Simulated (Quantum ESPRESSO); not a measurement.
**Input and output of a self-consistent single point for MgS (I4mm, 2 atoms in the cell) (Quantum ESPRESSO)**

Computed with LDA (PZ), GBRV 1.5 ultrasoft (LDA) pseudopotentials (plane waves; Quantum ESPRESSO 7.5).

This input was run:

```fortran
&control
 calculation = 'scf'
 prefix = 'run'
 outdir = './tmp/'
 pseudo_dir = './'
 tprnfor = .true.
 tstress = .true.
/
&system
 ibrav = 0
 nat = 2
 ntyp = 2
 ecutwfc = 40
 ecutrho = 200
 occupations = 'smearing'
 smearing = 'fermi-dirac'
 degauss = 0.0036749
/
&electrons
 conv_thr = 1.0d-10
 mixing_beta = 0.3
/
ATOMIC_SPECIES
Mg    24.3050  mg_lda_v1.4.uspp.F.UPF
S     32.0600  s_lda_v1.4.uspp.F.UPF
ATOMIC_POSITIONS angstrom
Mg    0.0000000000    0.0000000000    0.0500019572
S     2.6078000000    2.6078000000    2.6078000000
K_POINTS automatic
8 8 8  0 0 0
CELL_PARAMETERS angstrom
   0.0000000000     2.6078000000     2.6078000000
   2.6078000000     0.0000000000     2.6078000000
   2.6078000000     2.6078000000     0.0000000000
```

The program printed (abridged):

```
     Message from routine setup:
     using ibrav=0 with symmetry is DISCOURAGED, use correct ibrav instead
     G-vector sticks info
     --------------------
     sticks:   dense  smooth     PW     G-vecs:    dense   smooth      PW
     Sum         673     535    163                11575     8099    1459

     bravais-lattice index     =            0
     lattice parameter (alat)  =       6.9693  a.u.
     unit-cell volume          =     239.3588 (a.u.)^3
     number of atoms/cell      =            2
     number of atomic types    =            2
     number of electrons       =        16.00
     number of Kohn-Sham states=           12
     kinetic-energy cutoff     =      40.0000  Ry
     charge density cutoff     =     200.0000  Ry
     scf convergence threshold =      1.0E-10
     mixing beta               =       0.3000
     number of iterations used =            8  plain     mixing
     Exchange-correlation=  SLA  PZ   NOGX NOGC
                           (   1   1   0   0   0   0   0)

     crystal axes: (cart. coord. in units of alat)
               a(1) = (   0.000000   0.707107   0.707107 )
               a(2) = (   0.707107   0.000000   0.707107 )
               a(3) = (   0.707107   0.707107   0.000000 )

     reciprocal axes: (cart. coord. in units 2 pi/alat)
               b(1) = ( -0.707107  0.707107  0.707107 )
               b(2) = (  0.707107 -0.707107  0.707107 )
               b(3) = (  0.707107  0.707107 -0.707107 )

     ./mg_lda_v1.4.uspp.F.UPF
     Pseudo is Ultrasoft, Zval = 10.0
     Using radial grid of  821 points,  7 beta functions with:
     Q(r) pseudized with  8 coefficients,  rinner =    1.200   1.200   1.200
                                                       1.200   1.200

     ./s_lda_v1.4.uspp.F.UPF
     Pseudo is Ultrasoft + core correction, Zval =  6.0
     Using radial grid of  907 points,  6 beta functions with:
     Q(r) pseudized with  8 coefficients,  rinner =    1.300   1.300   1.300
                                                       1.300   1.300

     atomic species   valence    mass     pseudopotential
     Mg               10.00    24.30500     Mg( 1.00)
     S                 6.00    32.06000     S ( 1.00)

      8 Sym. Ops. (no inversion) found

   Cartesian axes

     site n.     atom                  positions (alat units)
         1        Mg     tau(   1) = (   0.0000000   0.0000000   0.0135581  )
         2        S      tau(   2) = (   0.7071068   0.7071068   0.7071068  )

     number of k points=    59  Fermi-Dirac smearing, width (Ry)=  0.0037
                       cart. coord. in units 2pi/alat
        k(    1) = (   0.0000000   0.0000000   0.0000000), wk =   0.0039062
        k(    2) = (   0.0883883   0.0883883  -0.0883883), wk =   0.0312500
        k(    3) = (   0.1767767   0.1767767  -0.1767767), wk =   0.0312500
   [... 56 lines left out ...]

     Dense  grid:    11575 G-vectors     FFT dimensions: (  32,  32,  32)

     Smooth grid:     8099 G-vectors     FFT dimensions: (  30,  30,  30)

     Initial potential from superposition of free atoms

     starting charge      15.6998, renormalised to      16.0000

     Self-consistent Calculation

     iteration #  1     ecut=    40.00 Ry     beta= 0.30
     Davidson diagonalization with overlap
     ethr =  1.00E-02,  avg # of iterations =  6.8

     total energy              =    -149.38011556 Ry
     estimated scf accuracy    <       0.16604288 Ry

     iteration #  2     ecut=    40.00 Ry     beta= 0.30
     Davidson diagonalization with overlap
     ethr =  1.04E-03,  avg # of iterations =  1.1

     total energy              =    -149.36954138 Ry
     estimated scf accuracy    <       0.03624567 Ry

     iteration #  3     ecut=    40.00 Ry     beta= 0.30
     Davidson diagonalization with overlap
     ethr =  2.27E-04,  avg # of iterations =  2.5

     total energy              =    -149.37395028 Ry
     estimated scf accuracy    <       0.00324857 Ry

   [... 5 blocks of this kind left out ...]

     iteration #  9     ecut=    40.00 Ry     beta= 0.30
     Davidson diagonalization with overlap
     ethr =  4.37E-12,  avg # of iterations =  6.4

     total energy              =    -149.37424509 Ry
     estimated scf accuracy    <          3.6E-10 Ry

     iteration # 10     ecut=    40.00 Ry     beta= 0.30
     Davidson diagonalization with overlap
     ethr =  2.26E-12,  avg # of iterations =  2.0

     End of self-consistent calculation

          k = 0.0000 0.0000 0.0000 (   965 PWs)   bands (ev):

   -68.0569 -35.4863 -35.4861 -35.4861  -6.6582   5.9480   5.9524   5.9524
     9.3765  13.7557  13.7557  13.7602

          k = 0.0884 0.0884-0.0884 (  1001 PWs)   bands (ev):

   -68.0568 -35.4871 -35.4863 -35.4862  -6.5061   4.8773   5.8493   5.8519
    10.2023  13.4310  13.9965  14.0006

   [... 57 blocks of this kind left out ...]

     the Fermi energy is     7.1181 ev

!    total energy              =    -149.37424509 Ry
     estimated scf accuracy    <          9.1E-11 Ry
     smearing contrib. (-TS)   =      -0.00000000 Ry
     internal energy E=F+TS    =    -149.37424509 Ry

     The total energy is F=E-TS. E is the sum of the following terms:
     one-electron contribution =     -98.95925385 Ry
     hartree contribution      =      51.06994035 Ry
     xc contribution           =     -24.96175498 Ry
     ewald contribution        =     -76.52317660 Ry

     convergence has been achieved in  10 iterations

     Forces acting on atoms (cartesian axes, Ry/au):

     atom    1 type  1   force =     0.00000000    0.00000000   -0.00472701
     atom    2 type  2   force =     0.00000000    0.00000000    0.00472701

     Total force =     0.006685     Total SCF correction =     0.000038

          total   stress  (Ry/bohr**3)                   (kbar)     P=      -36.92
  -0.00025757   0.00000000   0.00000000          -37.89        0.00        0.00
   0.00000000  -0.00025757   0.00000000            0.00      -37.89        0.00
   0.00000000   0.00000000  -0.00023786            0.00        0.00      -34.99

   JOB DONE.
```

The run converged in 10 iterations.

The starting cell has typed, rounded lattice constants, without a prior relaxation at this level. Its lattice was rescaled by up to half a per cent. One atom was moved a little off its site on purpose. With a pressure of about -4 GPa the cell is away from its equilibrium volume at this level.
